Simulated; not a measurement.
Start of a relaxation of (Ga,W)N alloy cell GaW7N8 (rock salt start), prepared with a machine-learned potential:

```
CELL_PARAMETERS angstrom
      0.00000     4.36053     4.36053
      4.36053     0.00000     4.36053
      4.36053     4.36053     0.00000
ATOMIC_POSITIONS crystal
  Ga 0.00001 0.00000 0.00000
  W  0.00000 0.00000 0.50000
  W  0.00000 0.50000 0.00000
  W  0.00000 0.50000 0.50000
  W  0.50000 0.00000 0.00000
  W  0.50000 0.00000 0.50000
  W  0.50000 0.50000 0.00000
  W  0.50001 0.50000 0.50000
  N  0.25001 0.25000 0.25000
  N  0.23271 0.23272 0.76728
  N  0.23271 0.76728 0.23272
  N  0.23271 0.76728 0.76728
  N  0.76728 0.23272 0.23272
  N  0.76728 0.23272 0.76729
  N  0.76728 0.76729 0.23272
  N  0.74999 0.75000 0.75000
```

Calculation: PBE (plane waves to 420 eV, PAW). Scalar-relativistic, without spin–orbit coupling. Its k-point mesh 5×5×5, Fermi–Dirac width 0.05 eV.

Held fixed: nothing of the cell; free forces relaxed under 0.03 eV/Å.

Problem. What does it relax into, and how much energy is released?

Solution. The energy falls by 3.406 eV per cell, and the end has space group R3m. The start is almost cubic, so the threefold axis could equally lie along another body diagonal. Symmetry was kept during the relaxation, so a lower end of less symmetry isn't ruled out.

```
CELL_PARAMETERS angstrom
     -0.13338     4.41505     4.41505
      4.28167     0.00000     4.28167
      4.28167     4.28167     0.00000
ATOMIC_POSITIONS crystal
  Ga 0.05911 0.98030 0.98030
  W  0.96670 0.97210 0.53060
  W  0.96670 0.53060 0.97210
  W  0.96670 0.53060 0.53060
  W  0.49244 0.02586 0.02586
  W  0.49244 0.02586 0.45584
  W  0.49244 0.45584 0.02586
  W  0.55288 0.48237 0.48237
  N  0.19220 0.26927 0.26927
  N  0.25969 0.26521 0.73755
  N  0.25969 0.73755 0.26521
  N  0.25969 0.73755 0.73755
  N  0.78963 0.21811 0.21811
  N  0.78963 0.21811 0.77415
  N  0.78963 0.77415 0.21811
  N  0.67043 0.77652 0.77652
```
